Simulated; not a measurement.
A self-consistent single point of BaS (Fm-3m, 2 atoms in the cell) with the unnamed code.

Computed with HSE06, default PAW files made with PBE (plane waves; the unnamed code).

```
BaS
1.0
    0.00000     3.29051     3.29051
    3.29051     0.00000     3.29051
    3.29051     3.29051     0.00000
Ba S
1 1
Direct
  0.00000   0.00000   0.00000
  0.50000   0.50000   0.50000
```

Reference input (self-consistent single point, DFT, HSE06, plane waves, default PAW files made with PBE): basis.ecutwfc = 30.9 Ry; kpoints.mp_grid.grid = 5 5 5; hamiltonian.xc = hse06; hamiltonian.pseudopotentials = {kind: paw} (the program's default PAW files); scf.occupations.method = fixed. This run's input differs from it in these lines:

Unnamed-code input:
```diff
@@ -10,3 +10,3 @@
 basis:
-  ecutwfc: 30.9 Ry
+  ecutwfc: 24.6 Ry
 kpoints:
```

Output, abridged:

```
   [... inner SCF lines left out ...]
SCF 1 stopped early in 2 iterations: F = -6855.818145 eV  dr2 = 3.76e-4
Functional: x = pbe(κ = 0.804, μ = 0.2195149727645171) + 0.25 (exact − pbe) at short range (hse, ω = 0.20786987370883472 Å⁻¹), c = pbe(β = 0.06672455060314922); HSE06 as pw.x's `hse` composes it (authors' and Libxc's form: `xc: wpbeh`)
Exchange kernel: α = 0.2500, screened, ω = 0.2079 Å⁻¹, Wigner–Seitz truncation, v(0) = 1046.4686 eV·Å³, q-mesh 5×5×5, nearest image of the exchange supercell L = 23.27 Å, pair-density grid 15×15×15, without the augmentation charges, whose exchange [...]
SCF 2 stopped early in 7 iterations: F = -6861.412115 eV  dr2 = 3.15e-7
hybrid outer 1: dexx = +3.566e-3 eV, tail = 3.82e-6 eV
Exchange kernel: α = 0.2500, screened, ω = 0.2079 Å⁻¹, Wigner–Seitz truncation, v(0) = 1046.4686 eV·Å³, q-mesh 5×5×5, nearest image of the exchange supercell L = 23.27 Å, pair-density grid 15×15×15, without the augmentation charges, whose exchange [...]
SCF 3 converged in 4 iterations: F = -6861.412103 eV  dr2 = 6.16e-9
hybrid outer 2: dexx = +5.436e-8 eV, tail = 1.37e-8 eV, Δε = 6.06e-4 eV (about 3.83e-5 eV left of the loop's levels)
the search or the solves at the SCF's close seem to have found levels that the self-consistency loop had missed (the run counts 1) …
hybrid SCF converged: 2 outer / 11 inner (+2 warm-up), last move |dexx| = 5.44e-8 eV, tail = 1.37e-8 eV
Stability not checked (fock_operator)
Free energy (F): -6861.412103 eV
Frozen-core exchange: fock
Internal energy: -6861.412103 eV  (E = F + TS)
E sigma→0 (E₀):  -6861.412103 eV
Fermi energy:    4.350932 eV
--- Forces (eV/Å), atoms counted from 1 ---
  atom   1  Ba    -0.00000000     0.00000000    -0.00000000
  atom   2  S      0.00000000    -0.00000000    -0.00000000
--- Stress (GPa, compression-positive) ---
       -2.940823      -0.000000      -0.000000
       -0.000000      -2.940823       0.000000
        0.000000       0.000000      -2.940823
  P = ⅓ Tr σ = -2.9408 GPa (-29.408 kbar)
  The stress holds the Pulay correction. Without it, at fixed plane waves, as pw.x and ABINIT print it: P = -3.0368 GPa
```

The run converged, with 13 iterations in all over 3 SCF loops. Against the reference run the free energy goes up by 1.9 meV/atom, the pressure stays at -2.94 GPa and the gap on the mesh hardly changes (3.335 to 3.336 eV).

The starting cell comes from a database of computed structures (which also holds hypothetical and non-ambient phases and stackings), without a prior relaxation at this level. Its lattice was rescaled by a random factor within 2.5 % of one. The unnamed code's pressure includes its estimate of the finite-basis (Pulay) stress. The cutoff lies below the one recommended for these files.

Cost on one core of a shared machine: roughly 30 s.
